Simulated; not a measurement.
Cl on the Cu site in fcc Cu. Method: PBE, PAW (plane waves to 420 eV).

Input:

Input:
```yaml
crystal:
  lattice:
    - [7.26, 0.0, 0.0]
    - [0.0, 7.26, 0.0]
    - [0.0, 0.0, 7.26]
  atoms:
    - { symbol: Cl, position: [0.0, 0.0, 0.0] }
    - { symbol: Cu, position: [0.0, 0.25, 0.25] }
    - { symbol: Cu, position: [0.25, 0.0, 0.25] }
    - { symbol: Cu, position: [0.25, 0.25, 0.0] }
    - { symbol: Cu, position: [0.0, 0.0, 0.5] }
    - { symbol: Cu, position: [0.0, 0.25, 0.75] }
    - { symbol: Cu, position: [0.25, 0.0, 0.75] }
    - { symbol: Cu, position: [0.25, 0.25, 0.5] }
    - { symbol: Cu, position: [0.0, 0.5, 0.0] }
    - { symbol: Cu, position: [0.0, 0.75, 0.25] }
    - { symbol: Cu, position: [0.25, 0.5, 0.25] }
    - { symbol: Cu, position: [0.25, 0.75, 0.0] }
    - { symbol: Cu, position: [0.0, 0.5, 0.5] }
    - { symbol: Cu, position: [0.0, 0.75, 0.75] }
    - { symbol: Cu, position: [0.25, 0.5, 0.75] }
    - { symbol: Cu, position: [0.25, 0.75, 0.5] }
    - { symbol: Cu, position: [0.5, 0.0, 0.0] }
    - { symbol: Cu, position: [0.5, 0.25, 0.25] }
    - { symbol: Cu, position: [0.75, 0.0, 0.25] }
    - { symbol: Cu, position: [0.75, 0.25, 0.0] }
    - { symbol: Cu, position: [0.5, 0.0, 0.5] }
    - { symbol: Cu, position: [0.5, 0.25, 0.75] }
    - { symbol: Cu, position: [0.75, 0.0, 0.75] }
    - { symbol: Cu, position: [0.75, 0.25, 0.5] }
    - { symbol: Cu, position: [0.5, 0.5, 0.0] }
    - { symbol: Cu, position: [0.5, 0.75, 0.25] }
    - { symbol: Cu, position: [0.75, 0.5, 0.25] }
    - { symbol: Cu, position: [0.75, 0.75, 0.0] }
    - { symbol: Cu, position: [0.5, 0.5, 0.5] }
    - { symbol: Cu, position: [0.5, 0.75, 0.75] }
    - { symbol: Cu, position: [0.75, 0.5, 0.75] }
    - { symbol: Cu, position: [0.75, 0.75, 0.5] }
  host:
    repeats: [2, 2, 2]
    atoms:
      - { symbol: Cu, position: [0.0, 0.0, 0.0] }
      - { symbol: Cu, position: [0.0, 0.5, 0.5] }
      - { symbol: Cu, position: [0.5, 0.0, 0.5] }
      - { symbol: Cu, position: [0.5, 0.5, 0.0] }
basis:
  ecutwfc: 420
  ecutrho_ratio: 4
  xc_grid: 2
kpoints:
  mp_grid: { grid: [6, 6, 6], shift: [0.5, 0.5, 0.5] }
hamiltonian:
  xc: pbe
  dispersion: none
  pseudopotentials: { kind: paw }
scf:
  n_extra_bands: 69
  occupations: { method: fermi_dirac, width: 0.05 }
relax:
  f_tol: 0.02
  max_steps: 90
checkpoint:
  write: qp0m0.run
  write_every: 1000
output:
  forces: true
```

Log, shortened and rounded:

```
Relaxation: its limit of steps is 90 (relax.max_steps)
WARN dft: RAYON_NUM_THREADS=8 ignored (pool sized by the plan → 8); use --threads N
Pseudopotentials: kind: paw
Pseudopotential: Cl, paw, valence charge 7
Pseudopotential: Cu, paw, valence charge 19
Functional definition: PBE
Crystal: 32 atoms, lattice volume = 382.657 Å³
Basis set: ecut = 420 eV, 7497 PW (Γ), exchange–correlation on 100×100×100 points (8 copies of the dense FFT grid, shifted against one another)
Bands: 367, of which v1, the nominal top of the filled ones, is band 298 counted from 1 (297 counted from 0)
Symmetry: 48 space group operations
Space group: Pm-3m (ITA 221), of the structure as read, at distance tolerance 7.3e-5 Å
k-points: 10 of 216
Initial density: superposition of atomic densities (neutral atoms: chi_scale 0, normalization atom), corrected by the library's trained network
Initial wavefunctions: pseudopotential atomic-orbital guess
Eigensolver: davidson
Functional: x = pbe(κ = 0.804, μ = 0.219515), c = pbe(β = 0.066725)
SCF iter   1: F=—  HF=-206458.016411 eV  |F-HF|=—  |Δ(HF+E_count)|=         —  Δρ=2.62e-3  dr2=2.09e-2  ethr=1.77e-3  ⟨swp⟩=5.2  Hψ=13080  notcnv=0  defer=27
all-band conjugate gradients solve this SCF's bands
preconditioner: auto → Kerker (q_TF=auto, 2.937 Å⁻¹)
SCF iter   2: F=—  HF=-206458.015105 eV  |F-HF|=—  |Δ(HF+E_count)|=   1.31e-3  Δρ=1.01e-3  dr2=6.27e-3  ethr=3.52e-6  ⟨swp⟩=2.7  Hψ=6778  notcnv=0  defer=285
SCF iter   3: F=—  HF=-206458.013169 eV  |F-HF|=—  |Δ(HF+E_count)|=   1.94e-3  Δρ=6.86e-4  dr2=2.70e-3  ethr=1.05e-6  ⟨swp⟩=2.0  Hψ=4071  notcnv=0  defer=285
SCF iter   4: F=—  HF=-206458.012695 eV  |F-HF|=—  |Δ(HF+E_count)|=   4.74e-4  Δρ=2.48e-4  dr2=4.66e-4  ethr=4.53e-7  ⟨swp⟩=2.1  Hψ=4944  notcnv=0  defer=285
SCF iter   5: F=—  HF=-206458.012604 eV  |F-HF|=—  |Δ(HF+E_count)|=   9.05e-5  Δρ=9.91e-5  dr2=5.43e-5  ethr=7.82e-8  ⟨swp⟩=2.1  Hψ=4983  notcnv=0  defer=285
SCF iter   6: F=-206458.012592 eV  HF=-206458.012602 eV  |F-HF|=1.00e-5  |Δ(HF+E_count)|=   2.03e-6  Δρ=5.04e-5  dr2=7.37e-6  ethr=1.68e-9  ⟨swp⟩=3.4  Hψ=13038  notcnv=0
SCF 1 converged in 6 iterations: F = -206458.012592 eV  dr2 = 7.37e-6
relax step   1: F+E_penalty+E_count = -206458.01259227 eV  Δ(F+E_penalty+E_count) = +0.000e0 eV  max|allowed force component| = 4.043e-1 eV/Å  Δτ_max = 0.0000 Å  (6 SCF iters, dr2 threshold 1.00e-5 eV, accepted)
relax step   2: F+E_penalty+E_count = -206458.14939413 eV  Δ(F+E_penalty+E_count) = -1.368e-1 eV  max|allowed force component| = 2.531e-1 eV/Å  Δτ_max = 0.0248 Å  (6 SCF iters, dr2 threshold 1.02e-5 eV, accepted)
relax step   3: F+E_penalty+E_count = -206458.24071579 eV  Δ(F+E_penalty+E_count) = -9.132e-2 eV  max|allowed force component| = 5.778e-3 eV/Å  Δτ_max = 0.0422 Å  (8 SCF iters, dr2 threshold 4.00e-6 eV, accepted)
relax step   4: F+E_penalty+E_count = -206458.24071610 eV  Δ(F+E_penalty+E_count) = -3.015e-7 eV  max|allowed force component| = 5.766e-3 eV/Å  Δτ_max = 0.0000 Å  (6 SCF iters, accepted)
the relaxation is at rest under the 48 symmetry operations that the run kept from its start: a minimum is not shown …
SCF converged after 6 iterations
Free energy (F): -206458.240716 eV
Harris-Foulkes:  -206458.240716 eV  (|F-HF|=4.19e-9)
Internal energy: -206458.178797 eV  (E = F + TS)
E sigma→0 (E₀):  -206458.209757 eV
Entropy (-TS):   -0.061919 eV (-1.935 meV/atom)
Fermi energy:    16.531765 eV
--- Per-component energies (eV) ---
  E_band       = -11238.045704
  E_kinetic    = 9464.515040
  E_local      = -129079.476784  (includes V_loc(G=0)·N_el)
  E_nonlocal   = 12135.348393
  E_hartree    = 56991.211434
  E_xc         = -2882.436187
  E_vxc        = -3703.607938  (∫ρ·V_xc dr)
  E_paw        = -52226.443950  (= ΣΔE_a)
  E_vpaw       = -14037.265769  (= ΣTr[D̂ρ^β])
  E_aug_tail   = 0.007981  (compensation charges beyond the density's cutoff)
  E_ewald      = -100860.904725
  E_smearing   = -0.061919  (= −TS)
  E_closure    = 0.000000  (closes the sum)
  Σ components = -206458.240716   (vs F -206458.240716, Δ=0.00e0)
  [band-id]    e_kinetic+e_local+e_nonlocal+2·e_hartree+e_vxc+e_vpaw+e_augmentation_tail = -11238.056210   (vs E_band -11238.045704, Δ=-1.05e-2)
--- Forces (eV/Å), atoms counted from 1 ---
  atom   1  Cl     0.00000000    -0.00000000     0.00000000
  atom   2  Cu    -0.00000000     0.00544721     0.00544721
  atom   3  Cu     0.00544721     0.00000000     0.00544721
  atom   4  Cu     0.00544721     0.00544721     0.00000000
  atom   5  Cu     0.00000000     0.00000000     0.00000000
  atom   6  Cu    -0.00000000     0.00544721    -0.00544721
  atom   7  Cu     0.00544721     0.00000000    -0.00544721
  atom   8  Cu     0.00576551     0.00576551     0.00000000
  atom   9  Cu     0.00000000    -0.00000000    -0.00000000
  atom  10  Cu     0.00000000    -0.00544721     0.00544721
  atom  11  Cu     0.00576551     0.00000000     0.00576551
  atom  12  Cu     0.00544721    -0.00544721     0.00000000
  atom  13  Cu     0.00000000     0.00000000    -0.00000000
  atom  14  Cu     0.00000000    -0.00544721    -0.00544721
  atom  15  Cu     0.00576551     0.00000000    -0.00576551
  atom  16  Cu     0.00576551    -0.00576551     0.00000000
  atom  17  Cu     0.00000000    -0.00000000     0.00000000
  atom  18  Cu     0.00000000     0.00576551     0.00576551
  atom  19  Cu    -0.00544721    -0.00000000     0.00544721
  atom  20  Cu    -0.00544721     0.00544721     0.00000000
  atom  21  Cu     0.00000000    -0.00000000    -0.00000000
  atom  22  Cu     0.00000000     0.00576551    -0.00576551
  atom  23  Cu    -0.00544721    -0.00000000    -0.00544721
  atom  24  Cu    -0.00576551     0.00576551     0.00000000
  atom  25  Cu     0.00000000     0.00000000     0.00000000
  atom  26  Cu     0.00000000    -0.00576551     0.00576551
  atom  27  Cu    -0.00576551     0.00000000     0.00576551
  atom  28  Cu    -0.00544721    -0.00544721     0.00000000
  atom  29  Cu     0.00000000    -0.00000000     0.00000000
  atom  30  Cu    -0.00000000    -0.00576551    -0.00576551
  atom  31  Cu    -0.00576551    -0.00000000    -0.00576551
  atom  32  Cu    -0.00576551    -0.00576551     0.00000000
  max |Σ_I F_I| component: 8.67e-17 eV/Å
--- Band table ---
  band table: none
--- Relaxed structure (4 steps of the walk, 4 accepted, 0 SCFs on fresh bases) ---
  F+E_penalty+E_count = -206458.24071610 eV   max|allowed force component| = 5.766e-3 eV/Å
  atoms:
    - { symbol: Cl, position: [-2.18408e-19, 3.5468e-20, -4.66685e-20] }
    - { symbol: Cu, position: [-2.18408e-19, 0.256526, 0.256526] }
    - { symbol: Cu, position: [0.256526, 3.5468e-20, 0.256526] }
    - { symbol: Cu, position: [0.256526, 0.256526, -4.66685e-20] }
    - { symbol: Cu, position: [-2.18408e-19, 3.5468e-20, 0.5] }
    - { symbol: Cu, position: [-2.18408e-19, 0.256526, 0.743474] }
    - { symbol: Cu, position: [0.256526, 3.5468e-20, 0.743474] }
    - { symbol: Cu, position: [0.250690, 0.250690, 0.5] }
    - { symbol: Cu, position: [-2.18408e-19, 0.5, -4.66685e-20] }
    - { symbol: Cu, position: [-2.18408e-19, 0.743474, 0.256526] }
    - { symbol: Cu, position: [0.250690, 0.5, 0.250690] }
    - { symbol: Cu, position: [0.256526, 0.743474, -4.66685e-20] }
    - { symbol: Cu, position: [-2.18408e-19, 0.5, 0.5] }
    - { symbol: Cu, position: [-2.18408e-19, 0.743474, 0.743474] }
    - { symbol: Cu, position: [0.250690, 0.5, 0.749310] }
    - { symbol: Cu, position: [0.250690, 0.749310, 0.5] }
    - { symbol: Cu, position: [0.5, 3.5468e-20, -4.66685e-20] }
    - { symbol: Cu, position: [0.5, 0.250690, 0.250690] }
    - { symbol: Cu, position: [0.743474, 3.5468e-20, 0.256526] }
    - { symbol: Cu, position: [0.743474, 0.256526, -4.66685e-20] }
    - { symbol: Cu, position: [0.5, 3.5468e-20, 0.5] }
    - { symbol: Cu, position: [0.5, 0.250690, 0.749310] }
    - { symbol: Cu, position: [0.743474, 3.5468e-20, 0.743474] }
    - { symbol: Cu, position: [0.749310, 0.250690, 0.5] }
    - { symbol: Cu, position: [0.5, 0.5, -4.66685e-20] }
    - { symbol: Cu, position: [0.5, 0.749310, 0.250690] }
    - { symbol: Cu, position: [0.749310, 0.5, 0.250690] }
    - { symbol: Cu, position: [0.743474, 0.743474, -4.66685e-20] }
    - { symbol: Cu, position: [0.5, 0.5, 0.5] }
    - { symbol: Cu, position: [0.5, 0.749310, 0.749310] }
    - { symbol: Cu, position: [0.749310, 0.5, 0.749310] }
    - { symbol: Cu, position: [0.749310, 0.749310, 0.5] }
```
